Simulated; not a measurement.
SiC under a change: Pb on a C site, symmetric start

The parent structure is a 16-atom supercell of SiC (space group P6_3mc, No. 186; a = 3.0778 Å, c = 10.0773 Å) at its relaxed geometry.

Modification: one C atom is replaced by Pb, atoms relaxed at fixed cell.

Computed with r2SCAN, scalar-relativistic without spin-orbit coupling, earlier PAW set. Settings: 5×8×3 k-points, 0.01 eV Fermi–Dirac smearing.

The pressure goes from zero to 32.6 GPa and the energy gained by relaxation is 14.98 eV. The largest displacement of a host atom from its site in the perfect cell is 0.59 Å and the shift of the substituted atom off its lattice site amounts to 0.22 Å.

Cost of the whole job for the changed cell (relaxation, final SCF and bands): roughly 27 core-minutes.

Other magnetic orders, which the real material may have, were not ruled out. The cell is small, so the values are those of an ordered compound at a high defect concentration; dilute-limit values will differ. A case with no gap was solved on a k-mesh chosen for an insulator, which is coarse for it. The defect started on the symmetric site and kept its symmetry, so it may sit on a saddle. Seeded moments were not kept for Pb on a C site. The defect cell is spin-polarised and ends with 0.0 μB.
